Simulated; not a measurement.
The parent structure is AlCo in the CsCl type structure (space group Pm-3m, No. 221; a = 2.824 Å; weakly magnetic (sensitive to the mesh)). Axes: x, y, z lie along the cube axes.

Calculations: r2SCAN, PAW, 500 eV (no spin-orbit coupling).

For the base:

| Item | Value |
|---|---|
| Band gap | zero |

Modification: a free-standing slab of 1 layer (2 atoms, 2 a layer) is cut normal to [110], with 15 Å of vacuum and the in-plane cell held at bulk; the forces on the flat layer vanish by symmetry, so the atoms kept their bulk positions, and buckling was not tested.

**Question.** What does the calculation give for the band gap after the change?

**Answer.** The band gap remains zero. The layer is a ferromagnetic metal in this run, with a moment of about 1.7 μB per cell, against about 0.09 μB in the bulk.

Other magnetic orders, which the real material may have, were not ruled out. No phonon test of stability was made. Seeded moments were not kept for the base.
